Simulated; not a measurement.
Consider a 56-atom cell of (Si,C)3N4 started in the beta-Si3N4 type structure, site fractions Si 0.125, C 0.875, short-range order +0.05 in the first shell of the mixed sites (0 is random, a negative value favours unlike neighbours), space group P1 at the end. Its start:

```yaml
crystal:
  lattice:
    - [6.50648, -0.02600, 2.49640]
    - [-3.28729, 5.76359, 2.52743]
    - [-3.33024, -5.87537, 5.25549]
  atoms:
    - { symbol: C, position: [0.15112, 0.74848, 0.93466] }
    - { symbol: C, position: [0.40012, 0.99677, 0.17152] }
    - { symbol: C, position: [0.64978, 0.24718, 0.39476] }
    - { symbol: Si, position: [0.89918, 0.47830, 0.66236] }
    - { symbol: C, position: [0.61549, 0.00973, 0.85277] }
    - { symbol: C, position: [0.86141, 0.25965, 0.07739] }
    - { symbol: C, position: [0.08853, 0.50429, 0.30818] }
    - { symbol: C, position: [0.29499, 0.73046, 0.50228] }
    - { symbol: C, position: [0.30753, 0.12932, 0.92504] }
    - { symbol: C, position: [0.55446, 0.38114, 0.15138] }
    - { symbol: C, position: [0.78768, 0.62842, 0.38951] }
    - { symbol: Si, position: [0.05672, 0.88222, 0.65466] }
    - { symbol: C, position: [0.46701, 0.68372, 0.89907] }
    - { symbol: C, position: [0.70598, 0.88717, 0.11076] }
    - { symbol: C, position: [0.95169, 0.13314, 0.33153] }
    - { symbol: C, position: [0.19488, 0.28747, 0.61517] }
    - { symbol: C, position: [0.22347, 0.44939, 0.04360] }
    - { symbol: C, position: [0.45710, 0.68414, 0.27555] }
    - { symbol: Si, position: [0.68608, 0.97454, 0.53674] }
    - { symbol: C, position: [0.97964, 0.19596, 0.81314] }
    - { symbol: C, position: [0.52891, 0.31393, 0.76573] }
    - { symbol: C, position: [0.78305, 0.56373, 0.97311] }
    - { symbol: C, position: [0.02801, 0.80810, 0.20312] }
    - { symbol: C, position: [0.29777, 0.04631, 0.43796] }
    - { symbol: N, position: [0.28081, 0.61004, 0.94647] }
    - { symbol: N, position: [0.52950, 0.86656, 0.19319] }
    - { symbol: N, position: [0.79921, 0.13991, 0.41966] }
    - { symbol: N, position: [0.02914, 0.30639, 0.68181] }
    - { symbol: N, position: [0.48130, 0.14674, 0.83517] }
    - { symbol: N, position: [0.74299, 0.41467, 0.07933] }
    - { symbol: N, position: [0.95325, 0.63505, 0.28409] }
    - { symbol: N, position: [0.24424, 0.89971, 0.54255] }
    - { symbol: N, position: [0.72980, 0.44981, 0.80355] }
    - { symbol: N, position: [0.99399, 0.70778, 0.03158] }
    - { symbol: N, position: [0.24190, 0.94381, 0.26754] }
    - { symbol: N, position: [0.51383, 0.14545, 0.49175] }
    - { symbol: N, position: [0.00868, 0.32203, 0.97333] }
    - { symbol: N, position: [0.24702, 0.55392, 0.20781] }
    - { symbol: N, position: [0.46947, 0.76373, 0.44292] }
    - { symbol: N, position: [0.76580, 0.06637, 0.75196] }
    - { symbol: N, position: [0.06092, 0.71060, 0.76865] }
    - { symbol: N, position: [0.29127, 0.96243, 0.00671] }
    - { symbol: N, position: [0.53629, 0.21226, 0.23081] }
    - { symbol: N, position: [0.76067, 0.46045, 0.47030] }
    - { symbol: N, position: [0.72635, 0.05194, 0.01953] }
    - { symbol: N, position: [0.97687, 0.28987, 0.23733] }
    - { symbol: N, position: [0.16253, 0.54301, 0.47640] }
    - { symbol: N, position: [0.48206, 0.80661, 0.79618] }
    - { symbol: N, position: [0.36031, 0.32696, 0.03667] }
    - { symbol: N, position: [0.59562, 0.57211, 0.26680] }
    - { symbol: N, position: [0.83426, 0.80934, 0.51146] }
    - { symbol: N, position: [0.11584, 0.08224, 0.81742] }
    - { symbol: N, position: [0.38530, 0.37792, 0.69966] }
    - { symbol: N, position: [0.64788, 0.68924, 0.99782] }
    - { symbol: N, position: [0.90077, 0.93700, 0.22133] }
    - { symbol: N, position: [0.16152, 0.17251, 0.46023] }
```

Calculation: PBE (plane waves to 420 eV, PAW). No spin–orbit coupling; PBE gaps are too small against experiment. Its k-point mesh 3×3×3, Fermi–Dirac width 0.01 eV.

Predict the alloy's volume, bond lengths and gap.


- volume per atom = 7.02 Å³
- C–N bonds = 1.458 Å on average, from 1.302 to 1.638 (80)
- N–Si bonds = 1.757 Å on average, from 1.677 to 1.936 (13)
- check of the structure type = not passed: over a tenth of the atoms count other neighbours than the ideal type within 1.2 times their shortest bond (scaled by covalent radii), so no mixing enthalpy is given
- PBE gap over the mesh and listed points off it = 1.36 eV
